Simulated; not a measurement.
**What uniaxial strain ε_zz = −2.32 % does to Sn**

Consider Sn in the diamond structure (space group Fd-3m, No. 227; a = 6.5667 Å). Axes: x, y, z lie along the cube axes.

One thing is altered: the cell is compressed by 2.32 % along z with no lateral relaxation; the atoms relax in the strained cell.

Computed with r2SCAN/PAW, no spin-orbit coupling. Γ-centred 12×12×12 mesh, Fermi–Dirac width 0.05 eV.

| quantity | base | changed | shift |
|---|---|---|---|
| space group | Fd-3m (No. 227) | I4_1/amd (No. 141) | – |
| energy relative to the base (free energy F) | 0 meV/atom | +4.0 meV/atom | +4.0 meV/atom |
| pressure (mean of the normal stresses, compression positive) | 0.0 GPa | 1.1 GPa | +1.1 GPa |
| band gap | zero | not resolved (bands appear to cross close to Γ) | – |
| stress (xx, yy, zz, yz, xz, xy; compression positive) (rough) | – | (0.8, 0.8, 1.6, 0.0, 0.0, 0.0) GPa | – |

Final structure:

```
CELL_PARAMETERS angstrom
      0.00000     3.28336     3.20719
      3.28336     0.00000     3.20719
      3.28336     3.28336     0.00000
ATOMIC_POSITIONS crystal
  Sn 0.25000 0.25000 0.25000
  Sn 0.00000 0.00000 0.00000
```

Without a gap, meshes like the base's 12×12×12 leave anisotropic stresses uncertain by several tenths of a GPa, and small strain energies with them. Stability against distortions was not tested. The zero gap of the unstrained cell follows from symmetry: filled and empty states are degenerate at Γ.
